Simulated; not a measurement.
Consider ZnS in the zinc blende structure (space group F-43m, No. 216; a = 5.443 Å). Axes: x, y, z lie along the cube axes.

Modification: the cell is compressed by 1.70 % along y with no lateral relaxation, atoms relaxed at fixed cell.

Levels (PAW): PBE (420 eV, no spin-orbit coupling); r2SCAN (500 eV, no spin-orbit coupling); HSE06 (420 eV, no SOC); PBE+SOC (420 eV, with spin-orbit coupling).

One geometry, relaxed with PBE, under each level:

The valence-band top lists the three highest levels at Γ (Kramers pairs under SOC), from the VBM.

| level | band gap | lowest conduction level above the VBM at special points | valence-band top at Γ | electron mass | hole mass | pressure |
|---|---|---|---|---|---|---|
| PBE | 2.05 eV | Γ 2.05 eV; N 3.25 eV; M 3.32 eV; X 3.40 eV | 0.00, -0.06, -0.06 eV | 0.17 mₑ (at Γ) | 0.19 mₑ along y, 0.69 mₑ across (at Γ) | 12.4 kbar |
| r2SCAN | ? | ? | – | ? | ? | ? |
| HSE06 | 3.27 eV | Γ 3.27 eV; N 4.50 eV; M 4.30 eV | – | – | – | – |
| PBE+SOC | 2.04 eV | Γ 2.04 eV; N 3.24 eV; M 3.31 eV; X 3.39 eV | 0.00, -0.05, -0.10 eV | 0.17 mₑ (at Γ) | 0.20 mₑ along y, 0.61 mₑ across (at Γ) | 12.3 kbar |

Give the withheld r2SCAN results.


- r2SCAN, band gap: 2.60 eV
- r2SCAN, lowest conduction level above the VBM at special points: Γ 2.60 eV; N 3.75 eV; M 3.64 eV; X 3.73 eV
- r2SCAN, electron mass: 0.19 mₑ (at Γ)
- r2SCAN, hole mass: 0.21 mₑ along y, 0.68 mₑ across (at Γ)
- r2SCAN, pressure: -10.0 kbar

Single points use the geometry relaxed with PBE. Their cutoffs differ, which shifts pressures a little. Differences between runs with and without spin-orbit coupling are approximate. The cells carry an imposed strain or load. Masses are band curvatures over ±0.01 Å⁻¹ around the edge. Stability against distortions was not tested. k-point labels follow each cell's own Brillouin zone.
